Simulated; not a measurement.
**Pressure series in hypothetical P6_3/mmc SiS2**

The parent structure is SiS₂ in the 2H-MoS2 type structure (space group P6_3/mmc, No. 194; a hypothetical phase, not in the database extracts checked; layered, stacked along the Cartesian z axis).

```xyz
6
Lattice="3.2096 0.0000 0.0000 -1.6048 2.7796 0.0000 0.0000 0.0000 11.7670" Properties=species:S:1:pos:R:3 pbc="T T T"
Si     0.0000     1.8531     2.9418
Si     1.6048     0.9265     8.8253
S      0.0000     1.8531     7.3694
S      1.6048     0.9265     1.4859
S      1.6048     0.9265     4.3976
S      0.0000     1.8531    10.2811
```

Cell and atoms are relaxed at each pressure.

Levels (PAW): PBE-D3(BJ) (420 eV, without spin-orbit coupling); r2SCAN+rVV10 (500 eV, spin-orbit coupling left out).

The base cell above is that of PBE-D3(BJ); each level relaxes its own structures.

```json
[
 {"case": "pressure −1 GPa", "band gap, PBE-D3(BJ)": "zero", "band gap, r2SCAN+rVV10": "0.13 eV"},
 {"case": "pressure 0.9 GPa", "band gap, PBE-D3(BJ)": "zero", "band gap, r2SCAN+rVV10": "___"},
 {"case": "pressure 2.1 GPa", "band gap, PBE-D3(BJ)": "zero", "band gap, r2SCAN+rVV10": "___"},
 {"case": "pressure 4.5 GPa", "band gap, PBE-D3(BJ)": "zero", "band gap, r2SCAN+rVV10": "zero"},
 {"case": "pressure 9 GPa", "band gap, PBE-D3(BJ)": "zero", "band gap, r2SCAN+rVV10": "___"},
 {"case": "pressure 15 GPa", "band gap, PBE-D3(BJ)": "zero", "band gap, r2SCAN+rVV10": "zero"},
 {"case": "pressure 22.5 GPa", "band gap, PBE-D3(BJ)": "zero", "band gap, r2SCAN+rVV10": "zero"},
 {"case": "pressure 30 GPa", "band gap, PBE-D3(BJ)": "zero", "band gap, r2SCAN+rVV10": "___"}
]
```

Q: Some entries are withheld; estimate them.

A: 
- pressure 0.9 GPa, band gap, r2SCAN+rVV10: zero
- pressure 2.1 GPa, band gap, r2SCAN+rVV10: zero
- pressure 9 GPa, band gap, r2SCAN+rVV10: zero
- pressure 30 GPa, band gap, r2SCAN+rVV10: zero

The two levels differ by at most about 0.13 eV. PBE-D3(BJ) gives no gap at any of these pressures, while r2SCAN+rVV10 gives one only at −1 GPa.

Load acts through the strain it causes; cell and atoms are relaxed under it. Whether these cells are dynamically stable was not tested. Competing high-pressure phases were not computed. The final runs are not spin-polarised. Gaps under 0.05 eV, about the width of the smearing, are given as zero. The zero or small gap of SiS2 can change with the level of theory.
